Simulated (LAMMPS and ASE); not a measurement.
Interatomic potentials scored against PBE, large cores on Se, Te, I, Au, Hg on 6 thermal frames of Au (fcc), 32 atoms, from CHGNet MD at 1230 K and 0 GPa (started from the crystal; by its diffusion the run was neither plainly solid nor liquid).

Reference: DFT, PBE, plane waves, the unnamed code's default PAW set, large cores on Se, Te, I, Au, Hg, run with the unnamed code at one k-point, whose own sampling error enters the misses (most for metals); rms force 0.89 eV/Å, static pressure -0.2 GPa, which carries the basis error of a finite cutoff. Potentials ran in LAMMPS and ASE. The frames were drawn by MD with CHGNet 0.3.0, so they lie where that potential goes, which can favour it. That MD swelled the cell of 2×2×2 fcc cubes, 4.08 Å each at the start, to an edge of 8.74 Å, far beyond the thermal expansion of real gold. The scores therefore hold for strongly stretched gold, and potentials fitted to gold near its measured density may do better there. The MPtrj networks were trained on PBE and PBE+U, and their training set holds relaxations of crystals, many of these compositions among them. Potentials trained on another functional, or fitted to measurement, also carry the gap between that and the reference.

- SevenNet-0: SevenNet-0, trained on MPtrj
- SevenNet-l3i5: SevenNet-l3i5, trained on MPtrj
- fitted Lennard-Jones: Lennard-Jones 12-6 pair potential, with sigma and epsilon fitted to these very forces
- CHGNet r2SCAN: CHGNet transfer-learned on r2SCAN data
- EAM-type universal-3 set of Foiles, Baskes and Daw: classical MD, LAMMPS pair style eam, the elements' _u3.eam files (universal-3 set of Foiles, Baskes and Daw)
- CHGNet 0.3.0: CHGNet 0.3.0, trained on MPtrj (PBE and PBE+U)
- EMT: effective-medium theory as shipped with ASE
- MEAM library.meam-Au: classical MD, LAMMPS pair style meam, file library.meam (library.meam-Au)

Problem. Which of these can stand in for the reference forces here, and which do worse than predicting no force at all?

Solution. Lowest misses: SevenNet-0, 13 % of the rms force, and SevenNet-l3i5, too close to it to rank with a reference at one k-point. Best of those that run as cheap classical or fitted potentials: fitted Lennard-Jones, 22 %. Within 20 %: SevenNet-0, SevenNet-l3i5. Worse than zero force: none. All, as per cent of the rms force: SevenNet-0 13, SevenNet-l3i5 14, fitted Lennard-Jones 22, CHGNet 0.3.0 34, EMT 60, CHGNet r2SCAN 64, EAM-type universal-3 set of Foiles, Baskes and Daw 67, MEAM library.meam-Au 93.

Caution: the potential MEAM library.meam-Au is a first-neighbour MEAM set with a 4 Å cutoff, used here without a parameter file and away from the static properties it was fitted to.
